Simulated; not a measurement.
## 3 layers of silicene, started at antiparallel, shifted by (2/3,1/3) (at each interface the lower sheet's top atom faces a hollow, and the upper sheet's bottom atom lies over the lower sheet's bottom atom; silicene a predicted or substrate-bound sheet, here free)

These are PBE+D3(BJ) (plane waves to 420 eV, PAW) values and carry that method's errors. Scalar-relativistic, without spin–orbit coupling. Its k-point mesh 12×12×1, Fermi–Dirac width 0.05 eV. A dipole correction is on. The atoms were relaxed in a fixed cell, and symmetry kept the sheets from sliding, so this stacking need not be a minimum.

```
Quantity                                                               Result
-----------------------------------------------------------  ----------------
gap between facing atomic planes                                 2.48, 2.46 Å
step of the vacuum level across the stack (top less bottom)          +0.30 eV
work functions of the lower and upper faces                  4.49 and 4.79 eV
```

```
CELL_PARAMETERS angstrom
      3.84708     0.00000     0.00000
     -1.92354     3.33167     0.00000
      0.00000     0.00000    26.02000
ATOMIC_POSITIONS crystal
  Si 0.33333 0.66667 0.36591
  Si 0.66667 0.33333 0.38984
  Si 0.33333 0.66667 0.48523
  Si 0.00000 0.00000 0.51505
  Si 0.33333 0.66667 0.60953
  Si 0.66667 0.33333 0.63444
```
